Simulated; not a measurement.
A run: TaS2; PBE-D3(BJ) (plane waves to 420 eV, PAW, without spin-orbit coupling), earlier PAW set.

Input:

Input:
```yaml
crystal:
  lattice:
    - [3.329374042, 0, 0]
    - [-1.664687021, 2.883322499, 0]
    - [0, 0, 5.786186548]
  atoms:
    - { symbol: Ta, position: [0, 0, 0] }
    - { symbol: S, position: [0.3333333333, 0.6666666667, 0.2669015138] }
    - { symbol: S, position: [0.6666666667, 0.3333333333, 0.7330984862] }
basis: { ecutwfc: 420, ecutrho_ratio: 4, xc_grid: 2, fft_grid_basis: typed }
kpoints: { mp_grid: { grid: [16, 16, 8] } }
hamiltonian:
  xc: pbe
  dispersion: d3bj
  pseudopotentials: { paw: { folder: ./paw }, kind: paw }
scf: { occupations: { method: fermi_dirac, width: 0.05 }, convergence: { dr2_threshold: 0.0000000003 } }
output: { forces: true, stress: true }
```

Output (explanatory and most iteration lines left out):

```
Pseudopotential: Ta, paw, valence charge 13
Pseudopotential: S, paw, valence charge 6
Crystal: 3 atoms, lattice volume = 55.545 Å³
Basis set: ecut = 420 eV, 1111 PW (Γ), exchange–correlation on 48×48×80 points (8 copies of the dense FFT grid, shifted against one another)
Bands: 17, of which v1, the nominal top of the filled ones, is band 13 counted from 1 (12 counted from 0)
Symmetry: 12 space group operations
Space group: P-3m1 (ITA 164), of the structure as read, at distance tolerance 3.8e-5 Å
k-points: 213 of 2048
Functional: x = pbe(κ = 0.804, μ = 0.2195149727645171), c = pbe(β = 0.06672455060314922)
SCF iter   1: F=—  HF=-11743.078166 eV  |F-HF|=—  |Δ(HF+E_count)|=         —  Δρ=5.75e-2  dr2=7.55e0  ethr=3.10e-3  ⟨swp⟩=6.2  Hψ=22205  notcnv=0
SCF iter   2: F=—  HF=-11742.263054 eV  |F-HF|=—  |Δ(HF+E_count)|=   8.15e-1  Δρ=3.41e-2  dr2=3.15e0  ethr=3.10e-3  ⟨swp⟩=3.0  Hψ=6525  notcnv=0
SCF 1 converged in 10 iterations: F = -11741.685930 eV  dr2 = 1.46e-10
SCF converged after 10 iterations
Free energy (F): -11741.685930 eV
Internal energy: -11741.673320 eV  (E = F + TS)
E sigma→0 (E₀):  -11741.679625 eV
Entropy (-TS):   -0.012610 eV (-4.203 meV/atom)
Fermi energy:    11.057406 eV
  E_disp       = -1.277352  (pairwise vdW)
--- Forces (eV/Å), atoms counted from 1 ---
  atom   1  Ta     0.00000000     0.00000000     0.00000000
  atom   2  S      0.00000000     0.00000000     0.00038811
  atom   3  S     -0.00000000     0.00000000    -0.00038811
--- Stress (GPa, compression-positive) ---
       -0.000103      -0.000000       0.000000
       -0.000000      -0.000103       0.000000
        0.000000       0.000000       0.007935
  P = ⅓ Tr σ = 0.0026 GPa (0.026 kbar)
```

No phonon test of stability was made. The final runs are not spin-polarised. An odd electron count without spin: TaS2. The cell is TaS2 in the CdI2 type structure (space group P-3m1, No. 164; layered, stacked along the Cartesian z axis).
